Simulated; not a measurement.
Starting structure for the (110) surface of germanium, Sn on one of 2 atoms under the surface, H on every dangling bond (bottom of the slab: built like the top, H on every dangling bond, free).

```yaml
crystal:
  lattice:
    - [4.07294, 0.00000, 0.00000]
    - [0.00000, 5.76000, 0.00000]
    - [0.00000, 0.00000, 31.00000]
  atoms:
    - { symbol: Ge, position: [0.00000, 0.00000, 0.30292] }
    - { symbol: Ge, position: [0.50000, 0.75000, 0.30292] }
    - { symbol: Ge, position: [0.50000, 0.50000, 0.36862] }
    - { symbol: Ge, position: [0.00000, 0.25000, 0.36862] }
    - { symbol: Ge, position: [0.00000, 0.00000, 0.43431] }
    - { symbol: Ge, position: [0.50000, 0.75000, 0.43431] }
    - { symbol: Ge, position: [0.50000, 0.50000, 0.50000] }
    - { symbol: Ge, position: [0.00000, 0.25000, 0.50000] }
    - { symbol: Ge, position: [0.00000, 0.00000, 0.56569] }
    - { symbol: Ge, position: [0.50000, 0.75000, 0.56569] }
    - { symbol: Sn, position: [0.50000, 0.50000, 0.63138] }
    - { symbol: Ge, position: [0.00000, 0.25000, 0.63138] }
    - { symbol: Ge, position: [0.00000, 0.00000, 0.69708] }
    - { symbol: Ge, position: [0.50000, 0.75000, 0.69708] }
    - { symbol: H, position: [0.00000, 0.15737, 0.26157] }
    - { symbol: H, position: [0.50000, 0.59263, 0.26157] }
    - { symbol: H, position: [0.00000, 0.15737, 0.73843] }
    - { symbol: H, position: [0.50000, 0.59263, 0.73843] }
```

The numbers are results of PBE (plane waves to 420 eV, PAW), not measurements.

Slab: 18 atoms, 14.8 Å thick at the start with caps and adatoms; k 7x5x1, smearing 0.025 eV, dipole-corrected; 2 atoms held, the rest relaxed; start symmetry kept, larger cells not searched; no spin, no spin-orbit, no U. Held atoms (counted from 1): 7, 8.

Problem. Which atoms move most when this structure relaxes, how far, and what energy is gained?

Solution. the energy falls by 0.37 eV. In PBE it is, or lies within 0.01 eV a 1x1 cell of, the lowest of the 3 structures of its composition computed so far; larger cells were not tried. Moves over a fifth of the largest (Å, atoms counted from 1):

| atom | Δx | Δy | Δz |
|---|---|---|---|
| Ge14 | 0.00 | 0.05 | 0.28 |
| H18 | 0.00 | 0.06 | 0.27 |
| Ge12 | 0.00 | -0.20 | 0.09 |
| Ge13 | 0.00 | -0.02 | 0.17 |
| Sn11 | 0.00 | -0.02 | 0.14 |
| H17 | 0.00 | 0.14 | 0.02 |
| H15 | 0.00 | -0.04 | 0.07 |
| Ge1 | 0.00 | -0.03 | 0.07 |
| H16 | 0.00 | 0.04 | 0.06 |
| Ge2 | 0.00 | 0.02 | 0.06 |

Path of the relaxation:

```json
[
 {"step": "1", "E − E_final (eV)": "0.374", "largest force component (eV/Å)": "1.687"},
 {"step": "2", "E − E_final (eV)": "0.048", "largest force component (eV/Å)": "0.362"},
 {"step": "3", "E − E_final (eV)": "0.004", "largest force component (eV/Å)": "0.086"},
 {"step": "4", "E − E_final (eV)": "0.000", "largest force component (eV/Å)": "0.031"},
 {"step": "5", "E − E_final (eV)": "0.000", "largest force component (eV/Å)": "0.009"}
]
```
